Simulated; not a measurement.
## (CdS)4/(HgS)5 zinc blende (111) superlattice on CdS (CdS and HgS held in this type, which need not be the stable form)

A (111) superlattice of 4 double layers of CdS and 5 of HgS (both in the zinc blende type), in-plane lattice that of CdS; the cell holds Cd4S9Hg5 (CdS and HgS held in this type, which need not be the stable form).

The numbers are results of PBE (plane waves to 420 eV, PAW), not measurements. Scalar-relativistic, without spin–orbit coupling; with elements this heavy it can move edges by tenths of an eV. Its k-point mesh 9×9×1, Fermi–Dirac width 0.01 eV.

| Item | Value |
|---|---|
| period | 31.15 Å |
| in-plane lattice vector | 4.191 Å |
| strain of bulk HgS held on this lattice, in plane and along the normal | -1.08 %, then +0.93 % |
| PBE gap of the superlattice over the mesh and listed points off it | under 0.05 eV |

```
CELL_PARAMETERS angstrom
      4.19080     0.00000     0.00000
     -2.09540     3.62934     0.00000
      0.00000     0.00000    31.14651
ATOMIC_POSITIONS crystal
  Cd 0.00000 0.00000 0.99968
  S  0.00000 0.00000 0.08216
  Cd 0.33333 0.66667 0.10973
  S  0.33333 0.66667 0.19213
  Cd 0.66667 0.33333 0.21965
  S  0.66667 0.33333 0.30209
  Cd 0.00000 0.00000 0.32948
  S  0.00000 0.00000 0.41195
  Hg 0.33333 0.66667 0.44078
  S  0.33333 0.66667 0.52382
  Hg 0.66667 0.33333 0.55276
  S  0.66667 0.33333 0.63583
  Hg 0.00000 0.00000 0.66491
  S  0.00000 0.00000 0.74792
  Hg 0.33333 0.66667 0.77703
  S  0.33333 0.66667 0.86002
  Hg 0.66667 0.33333 0.88922
  S  0.66667 0.33333 0.97232
```
